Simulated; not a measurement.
Consider this model of amorphous In9Ga9Zn9O39W. The frame is taken from the quench, at a set temperature of 300 K (mean kinetic temperature of the stretch 353 K), run with the CHGNet potential and a short-range wall. O atoms were pushed apart under 1.9 Å during the dynamics, to hinder bonds among them. The volume is set by the preparation, not predicted. It is a model cell: composition and starting density were chosen by hand, and all elements were melted together. The stretch lasted under a few ps.

```xyz
67
Lattice="9.4755 0.0000 0.0000 0.0000 9.4755 0.0000 0.0000 0.0000 9.4755" Properties=species:S:1:pos:R:3 pbc="T T T"
In     7.0348     9.2062     8.3873
In     6.3011     5.8536     0.5795
In     0.0545     4.8872     3.1761
In     6.2617     3.7551     3.4803
In     2.0330     4.5418     8.5463
In     6.5673     0.7720     4.9948
In     2.0798     6.7347     5.9623
In     4.7448     7.2568     4.0908
In     3.2636     5.1742     2.2120
Ga     8.1497     1.9350     1.0983
Ga     2.3508     1.6163     0.7489
Ga     3.8042     1.5083     3.4928
Ga     3.8193     7.6650     8.8401
Ga     9.1029     2.2704     4.6907
Ga     2.8175     3.5382     5.2168
Ga     4.9238     3.1099     0.1537
Ga     8.6901     5.8979     7.4980
Ga     0.2236     2.0334     8.1112
Zn     2.1821     0.4751     6.5167
Zn     7.9586     8.7542     2.7510
Zn     4.3260     1.6969     7.3912
Zn     9.2318     8.7107     5.8102
Zn     2.0968     8.6527     3.2143
Zn     7.3306     3.3629     7.3669
Zn     5.0346     5.2278     7.0522
Zn     7.4456     6.4264     5.0917
Zn     5.1535     9.4102     1.4280
O      3.0985     8.1825     7.2230
O      4.0958     8.9937     3.0861
O      7.9809     7.7234     7.0391
O      5.6177     5.8283     5.3868
O      8.5652     0.4886     4.3403
O      7.7980     1.8795     8.6232
O      0.3779     1.4217     6.3496
O      8.2829     6.5679     0.6594
O      3.4158     1.8073     5.4275
O      9.4423     6.0515     5.5488
O      4.4093     1.2895     0.3231
O      5.2248     3.3703     7.8459
O      2.6481     6.4978     3.9624
O      0.5279     2.2491     0.5430
O      4.1315     5.8278     8.7866
O      5.6256     1.6061     3.2701
O      1.0036     3.4406     4.4424
O      2.3857     1.5991     8.2457
O      1.5207     8.6546     5.0540
O      7.0120     5.3005     7.9876
O      2.9620     4.8417     6.4426
O      3.1516     3.6940     0.6531
O      6.6999     8.1410     4.1285
O      0.8833     6.5384     8.3016
O      9.4511     8.9268     9.3001
O      2.2658     1.2729     2.5149
O      7.1551     0.2930     1.1796
O      5.7132     0.3432     6.8648
O      5.0176     6.1609     2.1828
O      0.3558     8.0774     2.3924
O      8.3476     2.7950     2.7698
O      7.3002     2.7916     5.3657
O      3.7840     3.6885     3.5695
O      6.3560     3.7989     1.1729
O      5.5422     8.0768     0.0683
O      0.1192     4.0324     7.8697
O      1.2515     5.3917     1.4389
O      2.4329     7.8917     0.6201
O      7.6193     5.5229     3.3449
W      0.5096     7.3885     0.6113
```

Method: PBE, scalar-relativistic without spin-orbit coupling (plane waves to 420 eV, PAW). Sampling: the zone centre alone; Fermi-Dirac width 0.02 eV; no spin polarisation.

### Question
What static pressure (without the ions' kinetic part) does the frame have on this sampling and cutoff?

### Answer
-0.96 GPa

### Question
Which atoms bear the largest forces, and how large is the r.m.s. force component?

### Answer
Ga15 (2.13 eV/Å along [-0.64, 0.05, -0.76]), W67 (2.12 eV/Å along [-0.06, 0.98, -0.21]), In9 (1.87 eV/Å along [-0.92, 0.36, -0.15]), Ga17 (1.71 eV/Å along [0.87, 0.39, -0.31]), Ga11 (1.67 eV/Å along [0.15, 0.51, -0.85]), O40 (1.44 eV/Å along [0.76, -0.13, -0.64]), In7 (1.42 eV/Å along [-0.81, 0.57, 0.17]), O60 (1.36 eV/Å along [0.64, -0.57, 0.51]). The r.m.s. component is 0.60 eV/Å.
